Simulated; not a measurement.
Where the default PAW files enter, the runs use the earlier of the program's two default sets.

Data:

```
ZnS
1.0
    3.80748     0.00000     0.00000
   -1.90374     3.29737     0.00000
    0.00000     0.00000    43.59573
Zn S
14 14
Cartesian
  1.90374   1.09913   3.11709
  0.00000   2.19825  24.91496
  0.00000   0.00000  28.02769
  0.00000   0.00000   6.22983
  0.00000   2.19825  34.25317
  1.90374   1.09913  12.45530
  0.00000   0.00000  15.57239
  0.00000   0.00000  37.37026
  1.90374   1.09913  40.48299
  0.00000   2.19825  18.68513
  0.00000   2.19825   9.34256
  1.90374   1.09913  31.14043
  0.00000   2.19825   0.00000
  1.90374   1.09913  21.79787
  0.00000   2.19825  21.01314
  1.90374   1.09913  42.81101
  0.00000   2.19825   2.33673
  1.90374   1.09913  24.13460
  1.90374   1.09913  14.79203
  0.00000   2.19825  36.58990
  0.00000   0.00000  17.90477
  0.00000   0.00000  39.70263
  1.90374   1.09913  33.47280
  0.00000   2.19825  11.67494
  0.00000   0.00000   8.56220
  0.00000   0.00000  30.36007
  1.90374   1.09913   5.44947
  0.00000   2.19825  27.24733
```

Space group of this cell: P6_3mc. The cell is taken as given.

Method: r2SCAN (plane waves, PAW).

The current runs along the normal of the first two printed vectors; no spin-orbit coupling. Scaled by the factor s: all lengths (ions clamped). Meshes 12×12×1 and 12×12 across the current in all rows.

```
s     mean pressure (GPa)  band gap (eV)
----  -------------------  -------------
0.98                  5.6           3.00
1.00                  0.1           2.71
1.02                 -4.0              ?
```

Task: Take the slope of the band gap against ln s from the two given rows, extrapolate to s = 1.02, and say what the run there gives.

Result: Slope = (3.00 − 2.71) / ln 0.98 = -14.4 eV. The line gives 2.71 + (-14.4) × ln 1.02 = 2.43 eV. The run gives 2.44 eV, about 0.01 eV over the line, which is no more than the rounding of the printed gaps.
